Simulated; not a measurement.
Surface energy of the (331) surface of fcc Ca in its 1x1 cell, outermost plane spacing 1.27 Å in the ideal cut, worked from total energies, which count from the potentials' own zero.

Method: r2SCAN, at the PBE geometry (plane waves to 500 eV, PAW).

Slab: 9 atoms, 10.1 Å thick at the start (thin: gaps and levels are the slab's own); k 10x5x1, smearing 0.1 eV, dipole-corrected; single point; on the structure that PBE left under its start's symmetry; no spin, no spin-orbit, no U.

```json
[
 {"quantity": "slab, Ca9", "value": "-16392.6364 eV"},
 {"quantity": "bulk cell, Ca, on the slab's in-plane mesh", "value": "-1821.6741 eV"},
 {"quantity": "area of one face", "value": "33.325 Å²"}
]
```

**Question.** What surface energy follows, as the mean over the slab's two faces?

**Answer.** the slab holds N = 9 bulk cells, so E(slab) − N·E(bulk) = 2.430 eV. Divided by 2A = 66.65 Å² this is 36.5 meV/Å², and with 1 eV/Å² = 16.02 J/m², γ = 0.58 J/m².
